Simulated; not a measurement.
The starting structures come from a database of crystals and need not be the phases stable at ambient conditions.

Inside the gap of an insulator the Bloch states are evanescent, with a wavenumber k + iκ along the transport direction.

Given:

```yaml
crystal:
  lattice:
    - [7.10155, 0.00000, 0.00000]
    - [0.65751, 7.44267, 0.00000]
    - [-3.22202, 3.72133, 3.74959]
  atoms:
    - { symbol: Ca, position: [0.74554, 0.86336, 0.00000] }
    - { symbol: Ca, position: [0.25446, 0.13664, 0.00000] }
    - { symbol: H, position: [0.20627, 0.82345, 0.53558] }
    - { symbol: H, position: [0.79373, 0.17655, 0.46442] }
    - { symbol: H, position: [0.32931, 0.64097, 0.53558] }
    - { symbol: H, position: [0.67069, 0.35903, 0.46442] }
    - { symbol: C, position: [0.10393, 0.39607, 0.20786] }
    - { symbol: C, position: [0.89607, 0.60393, 0.79214] }
    - { symbol: Cl, position: [0.63167, 0.23803, 0.00000] }
    - { symbol: Cl, position: [0.36833, 0.76197, 0.00000] }
    - { symbol: O, position: [0.06090, 0.43184, 0.35934] }
    - { symbol: O, position: [0.93910, 0.56816, 0.64066] }
    - { symbol: O, position: [0.29844, 0.20882, 0.35934] }
    - { symbol: O, position: [0.70156, 0.79118, 0.64066] }
    - { symbol: O, position: [0.18604, 0.81396, 0.37208] }
    - { symbol: O, position: [0.81396, 0.18604, 0.62792] }
```

The cell is taken as given; by r2SCAN it stands under a pressure of -3.3 GPa.

Transport runs along the normal of the first two printed cell vectors.

The gap is the functional's own, uncorrected, and κ follows it; spin-orbit coupling is left out. Mid-gap means the computed energy nearest the middle.

Problem. State the band gap and the smallest decay constant κ at mid-gap according to the program with r2SCAN.

Solution. Gap 4.01 eV on a 8×8×8 mesh; κ = 0.463 1/Å, at (0.500, 0.500) of the in-plane reciprocal vectors. At the zone centre the slowest state has κ = 0.58 1/Å.
